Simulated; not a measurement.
Time series of an NVE run of composition Si15As, cell Si60As4, first heated far above this temperature, then brought to it, which is still above silicon's melting point [in the run: it was liquid; density 2.47 g/cm³]. Level of theory: PBE (plane waves, PAW). Free energies are counted from the first row's. On the run's last frame a denser k-mesh moved the forces by 0.085 eV/Å rms, the static pressure by -0.02 GPa and the free energy by 0 meV/atom, which is about how far such values are converged.

```tsv
t (fs)	F − F0 (eV)	E_kin (eV)	P (GPa)
0.0	0.000	18.729	1.23
153.0	0.384	18.344	0.48
306.0	0.610	18.119	-2.71
459.0	2.484	16.247	-0.75
612.0	1.610	17.126	-0.18
765.0	0.559	18.170	-0.70
918.0	1.111	17.618	0.74
1071.0	2.511	16.224	-0.28
1224.0	0.756	17.980	0.38
1377.0	1.478	17.255	-0.26
1530.0	-1.181	19.910	-0.43
1683.0	0.501	18.230	-0.01
1836.0	-0.139	18.868	-1.41
1989.0	1.346	17.387	-1.91
2142.0	0.143	18.587	-0.67
2295.0	0.076	18.657	-0.94
2448.0	0.089	18.641	-1.25
2601.0	-0.397	19.130	-0.94
2754.0	0.505	18.228	-0.67
2907.0	1.821	16.914	0.61
3060.0	0.776	17.956	-1.42
3213.0	1.896	16.838	-1.79
3366.0	1.026	17.707	0.05
3519.0	-1.307	20.039	-2.18
3672.0	1.032	17.698	-0.33
3825.0	1.265	17.469	-1.21
3978.0	1.906	16.829	-0.78
4131.0	1.254	17.481	1.75
4284.0	1.919	16.814	-1.96
4437.0	0.026	18.703	-0.86
4590.0	0.341	18.393	-0.27
4743.0	-0.576	19.307	-1.10
4896.0	0.419	18.313	0.68
5049.0	1.375	17.354	-0.40
```

Estimate the mean temperature and pressure of the run and judge its energy conservation.

With 3N − 3 = 189 degrees of freedom, T = 2⟨E_kin⟩/((3N − 3)k_B) = 2207 ± 10 K over all steps; mean pressure -0.65 ± 0.12 GPa; F + E_kin drifts by 0.00 meV/atom per ps, negligible against the kinetic energy.
